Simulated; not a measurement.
A thermal frame of MoS2 (2H layers), cell Mo32S64, started from the crystal [in the run: it stayed crystalline; mean temperature 498 K (target 520 K); density 4.99 g/cm³], from MD with PBE + D3(BJ) at 520 K. All values below come from PBE + D3(BJ) (plane waves, PAW).

| Property | Result |
|---|---|
| plane-wave cutoff | 420 eV |
| k-points | Γ only |
| Fermi-Dirac width | 0.045 eV |
| spin | not polarised; no spin-orbit coupling |

A check of the k-sampling: on the last frame of the same run a denser mesh moved the PBE + D3(BJ) forces by 0.021 eV/Å rms, the static pressure by -0.40 GPa and the free energy by -16 meV/atom.

```xyz
96
Lattice="12.6168 0.0000 0.0000 0.0000 10.9964 0.0000 0.0000 0.0000 12.2844" Properties=species:S:1:pos:R:3 pbc="T T T"
S      1.4235     0.8639     4.5101
S      0.2655     1.8178    10.7480
S      0.1104     1.8505     7.7503
S      1.5275     0.9123     1.2669
S     -0.1601     3.5031     4.5344
S      1.6769     4.4483    10.8182
S      1.6106     4.4262     7.7236
S     -0.0729     3.6185     1.2820
Mo     1.7257     0.8723     9.2146
Mo    -0.0797     1.7647     2.9061
Mo     0.0261     3.6999     9.3160
Mo     1.5013     4.5574     2.9856
S      1.6367     6.3605     4.6010
S      0.1101     7.3110    10.8984
S      0.0872     7.3257     7.6400
S      1.4170     6.2435     1.3144
S     -0.0208     9.1641     4.4915
S      1.8631    10.0620    10.7594
S      1.6085    10.1602     7.5448
S     -0.1231     9.0695     1.4500
Mo     1.6701     6.3861     9.2403
Mo    -0.1571     7.2377     2.9533
Mo     0.1725     9.1377     9.2939
Mo     1.4958    10.0619     2.8829
S      4.6179     0.7505     4.4922
S      3.3439     1.7425    10.7105
S      3.3252     1.8514     7.6863
S      4.7821     0.7249     1.2105
S      3.0932     3.4615     4.5030
S      4.6871     4.6004    10.7362
S      4.6536     4.4924     7.5525
S      3.1661     3.5500     1.3568
Mo     4.8961     0.8673     9.1784
Mo     3.0644     1.6448     2.8872
Mo     3.2387     3.6655     9.2401
Mo     4.6510     4.4316     3.0176
S      4.5571     6.2277     4.4467
S      3.2397     7.3182    10.6637
S      3.1233     7.2179     7.5617
S      4.7025     6.1213     1.4309
S      3.0548     9.0862     4.3535
S      4.7935    10.0703    10.6793
S      4.9226    10.0801     7.6300
S      3.1076     9.0547     1.2658
Mo     4.7100     6.3017     9.0871
Mo     3.0128     7.1716     2.8768
Mo     3.2159     9.0829     9.0651
Mo     4.6737     9.9406     2.9049
S      7.8626     0.7762     4.5641
S      6.3318     1.7965    10.7989
S      6.5346     1.8085     7.6832
S      7.7952     0.8666     1.3141
S      6.2054     3.6104     4.6080
S      7.7531     4.5635    10.8353
S      7.9605     4.5145     7.6272
S      6.3939     3.4980     1.4838
Mo     8.0053     0.8368     9.3238
Mo     6.2940     1.7067     2.9671
Mo     6.3279     3.6827     9.1563
Mo     7.7976     4.3890     3.1093
S      7.8088     6.2777     4.6433
S      6.2904     7.2040    10.6573
S      6.3330     7.2351     7.5573
S      7.7050     6.1356     1.5174
S      6.0148     8.8978     4.5326
S      7.9388     9.8987    10.7559
S      8.1010     9.9797     7.6097
S      6.2234     8.9803     1.4065
Mo     7.9426     6.3313     9.1905
Mo     6.1776     7.1509     3.0506
Mo     6.3904     9.0399     9.1746
Mo     7.7728     9.8658     3.0951
S     10.8546     0.7973     4.4974
S      9.4058     2.0299    10.8455
S      9.5840     1.8242     7.9008
S     10.8606     0.7496     1.3434
S      9.5660     3.6646     4.6233
S     11.1056     4.6418    10.7935
S     11.0695     4.6213     7.7056
S      9.2747     3.5268     1.5033
Mo    11.1061     0.9326     9.3744
Mo     9.2909     1.7318     2.9357
Mo     9.3317     3.7287     9.2978
Mo    10.9565     4.4149     2.9039
S     10.8711     6.3416     4.4257
S      9.4205     7.2829    10.8021
S      9.6705     7.1836     7.6099
S     10.8449     6.3599     1.3980
S      9.4348     8.9727     4.5178
S     11.2120    10.0260    10.8731
S     11.2043    10.0712     7.8395
S      9.3028     9.0650     1.3041
Mo    11.1330     6.4262     9.2547
Mo     9.2249     7.1463     2.8962
Mo     9.5733     9.0775     9.2343
Mo    10.9829     9.9037     2.8451
```

**Question.** Give the forces on all atoms (eV/Å), the Kohn-Sham gap at the supercell's Γ point.

**Answer.** 
| atom | Fx Fy Fz |
|---|---|
| S1 | 0.520 -0.234 -0.605 |
| S2 | -1.379 0.027 1.302 |
| S3 | -0.886 -0.096 0.026 |
| S4 | -0.595 -0.620 0.606 |
| S5 | 1.005 0.677 -0.595 |
| S6 | -0.175 1.429 0.375 |
| S7 | -0.318 1.382 -0.423 |
| S8 | 0.248 -0.345 1.224 |
| Mo9 | 0.448 0.087 -0.979 |
| Mo10 | -0.808 -0.518 -0.610 |
| Mo11 | 0.637 -1.361 -1.319 |
| Mo12 | -0.377 -1.987 -0.479 |
| S13 | -1.754 -0.199 -0.831 |
| S14 | 0.142 0.011 -0.999 |
| S15 | 0.190 0.025 0.871 |
| S16 | 0.044 0.731 0.879 |
| S17 | -0.458 -0.710 -0.228 |
| S18 | -0.900 -0.288 -0.104 |
| S19 | 0.274 -0.920 0.751 |
| S20 | 1.368 -0.674 -2.058 |
| Mo21 | -1.508 -1.056 -0.429 |
| Mo22 | 1.924 -0.104 0.354 |
| Mo23 | -0.144 0.008 -0.310 |
| Mo24 | -0.028 -0.357 -0.521 |
| S25 | 0.449 0.176 -0.396 |
| S26 | -0.299 0.553 0.796 |
| S27 | -0.390 -0.468 -0.531 |
| S28 | -0.445 0.656 2.053 |
| S29 | -0.679 0.176 -0.067 |
| S30 | 1.194 -0.087 0.589 |
| S31 | 0.972 0.090 -0.122 |
| S32 | -0.727 -0.083 0.900 |
| Mo33 | -0.104 0.517 -0.482 |
| Mo34 | 0.918 1.116 -0.117 |
| Mo35 | -0.648 -1.893 -0.666 |
| Mo36 | 0.857 -1.549 -1.230 |
| S37 | -0.293 0.710 1.592 |
| S38 | 0.337 0.013 0.715 |
| S39 | 0.191 0.321 -0.391 |
| S40 | -0.440 1.445 -0.438 |
| S41 | -0.278 -0.429 0.873 |
| S42 | 0.163 -1.264 0.120 |
| S43 | -0.592 -0.600 -0.736 |
| S44 | -0.317 -0.186 0.942 |
| Mo45 | 0.705 1.142 0.138 |
| Mo46 | 0.728 0.623 -0.768 |
| Mo47 | 0.857 1.219 0.234 |
| Mo48 | -0.462 0.245 -1.141 |
| S49 | -0.731 -0.104 0.037 |
| S50 | 0.572 0.317 -0.307 |
| S51 | -0.319 -0.376 -0.214 |
| S52 | -0.042 -1.307 1.224 |
| S53 | -0.130 -1.435 0.424 |
| S54 | 0.266 0.552 -0.128 |
| S55 | -0.845 0.499 -0.676 |
| S56 | -1.629 0.358 -0.399 |
| Mo57 | -0.800 0.057 -0.546 |
| Mo58 | -1.380 -0.808 0.566 |
| Mo59 | -0.597 -0.624 0.651 |
| Mo60 | 0.969 1.617 0.457 |
| S61 | -0.429 -0.039 -0.440 |
| S62 | -0.037 0.119 0.530 |
| S63 | 0.431 -0.067 0.378 |
| S64 | -0.455 0.279 -1.014 |
| S65 | 1.332 1.331 1.075 |
| S66 | 0.099 0.543 0.308 |
| S67 | -0.742 0.350 0.835 |
| S68 | 0.524 -0.325 0.509 |
| Mo69 | -0.455 0.163 -0.793 |
| Mo70 | 0.123 -0.749 -1.742 |
| Mo71 | 0.299 0.823 -0.842 |
| Mo72 | -0.196 1.224 -2.293 |
| S73 | 0.861 -0.219 -0.933 |
| S74 | 0.718 -1.971 1.121 |
| S75 | -0.469 0.115 -1.812 |
| S76 | 0.442 0.803 0.443 |
| S77 | -1.359 -1.480 -0.274 |
| S78 | -0.998 -0.233 0.680 |
| S79 | -0.199 -0.609 0.418 |
| S80 | 0.688 0.433 -1.381 |
| Mo81 | 1.234 0.003 0.337 |
| Mo82 | 1.653 -0.680 1.182 |
| Mo83 | 3.396 0.057 -0.252 |
| Mo84 | 0.175 1.763 0.212 |
| S85 | 0.115 -0.665 0.369 |
| S86 | 0.890 -0.260 -0.225 |
| S87 | -1.184 1.136 0.525 |
| S88 | 0.436 -0.869 -0.426 |
| S89 | -0.103 -0.060 -0.307 |
| S90 | -0.644 0.017 -0.267 |
| S91 | -0.381 0.371 -0.839 |
| S92 | -0.269 -0.506 1.248 |
| Mo93 | 0.128 0.213 0.503 |
| Mo94 | 1.887 1.704 1.377 |
| Mo95 | 0.266 -0.272 0.223 |
| Mo96 | -2.276 1.467 2.712 |
Kohn-Sham gap at the supercell's Γ point: 0.75 eV
